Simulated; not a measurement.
Starting structure for the (110) surface of germanium, SH on every dangling bond (bottom of the slab: built like the top, H on every dangling bond, free).

```
CELL_PARAMETERS angstrom
      4.07294     0.00000     0.00000
      0.00000     5.76000     0.00000
      0.00000     0.00000    32.50000
ATOMIC_POSITIONS crystal
  Ge 0.00000 0.00000 0.28907
  Ge 0.50000 0.75000 0.28907
  Ge 0.50000 0.50000 0.35173
  Ge 0.00000 0.25000 0.35173
  Ge 0.00000 0.00000 0.41439
  Ge 0.50000 0.75000 0.41439
  Ge 0.50000 0.50000 0.47705
  Ge 0.00000 0.25000 0.47705
  Ge 0.00000 0.00000 0.53971
  Ge 0.50000 0.75000 0.53971
  Ge 0.50000 0.50000 0.60237
  Ge 0.00000 0.25000 0.60237
  Ge 0.00000 0.00000 0.66503
  Ge 0.50000 0.75000 0.66503
  H  0.00000 0.15737 0.24962
  H  0.50000 0.59263 0.24962
  S  0.00000 0.15689 0.72843
  H  0.03303 0.96205 0.75029
  S  0.50000 0.59311 0.72843
  H  0.50623 0.78900 0.75038
```

The numbers are results of PBE (plane waves to 420 eV, PAW), not measurements.

Model: 20-atom slab, 16.3 Å thick at the start with caps and adatoms, 7x5x1 mesh, Fermi-Dirac 0.025 eV, dipole correction, 2 atoms held, the rest relaxed; the start has no symmetry, and only the nearest minimum was sought, so lower structures may exist; no spin, no spin-orbit, no U. Held atoms (counted from 1): 7, 8.

Question: Which atoms move most when this structure relaxes, how far, and what energy is gained?

Answer: the energy falls by 0.42 eV. It is one candidate, not shown to be the stable structure of the face. Moves over a fifth of the largest (Å, atoms counted from 1):

```tsv
atom	Δx	Δy	Δz
H20	1.02	-0.12	-0.46
H18	0.91	0.11	-0.45
```

Path of the relaxation:

```json
[
 {"step": "1", "E − E_final (eV)": "0.416", "largest force component (eV/Å)": "0.805"},
 {"step": "2", "E − E_final (eV)": "0.247", "largest force component (eV/Å)": "0.323"},
 {"step": "4", "E − E_final (eV)": "0.146", "largest force component (eV/Å)": "0.209"},
 {"step": "5", "E − E_final (eV)": "0.094", "largest force component (eV/Å)": "0.510"},
 {"step": "7", "E − E_final (eV)": "0.008", "largest force component (eV/Å)": "0.070"},
 {"step": "8", "E − E_final (eV)": "0.004", "largest force component (eV/Å)": "0.063"},
 {"step": "10", "E − E_final (eV)": "0.001", "largest force component (eV/Å)": "0.035"},
 {"step": "11", "E − E_final (eV)": "0.000", "largest force component (eV/Å)": "0.014"}
]
```
